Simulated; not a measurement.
## Bi2Se3: pressure series

Take Bi2Se3 in the Bi2Te3 type structure (space group R-3m, No. 166) as the base.

```xyz
5
Lattice="2.0722 1.1964 9.4827 -2.0722 1.1964 9.4827 0.0000 -2.3927 9.4827" Properties=species:S:1:pos:R:3 pbc="T T T"
Bi     0.0000     0.0000    11.4041
Bi     0.0000     0.0000    17.0439
Se     0.0000     0.0000     0.0000
Se     0.0000     0.0000     5.9889
Se     0.0000     0.0000    22.4591
```

Cell and atoms are relaxed at each pressure.

Level of theory: PBE-D3(BJ), no spin-orbit coupling.

Notes on the quantities. enthalpy: H = E + PV relative to the base's energy.

| variant | density | enthalpy | band gap |
|---|---|---|---|
| base | 7.71 g/cm³ | – | 0.16 eV |
| pressure −1 GPa | 7.46 g/cm³ | -0.18 eV/atom | … |
| pressure 0.3 GPa | 7.77 g/cm³ | +0.05 eV/atom | 0.14 eV |
| pressure 0.7 GPa | 7.84 g/cm³ | +0.12 eV/atom | 0.12 eV |
| pressure 1.5 GPa | 7.98 g/cm³ | +0.26 eV/atom | 0.08 eV |
| pressure 3 GPa | … | +0.51 eV/atom | zero |
| pressure 5 GPa | … | +0.84 eV/atom | zero |
| pressure 7.5 GPa | 8.73 g/cm³ | +1.23 eV/atom | zero |

Q: Complete the table.

A: 
- pressure −1 GPa, band gap: 0.28 eV
- pressure 3 GPa, density: 8.20 g/cm³
- pressure 5 GPa, density: 8.45 g/cm³

Bi2Se3 is a topological insulator: spin-orbit coupling, left out here, inverts its band edges at Γ. The gaps and their closing under pressure are therefore those of the model without it, not of the real material. Load acts through the strain it causes; cell and atoms are relaxed under it. No phonon test of stability was made. No other phases were tried under pressure. The final runs are not spin-polarised. Gaps under 0.05 eV, about the width of the smearing, are given as zero. A zero gap here doesn't show that Bi2Se3 turns metallic at that pressure, since both the missing spin-orbit coupling and the functional affect it.
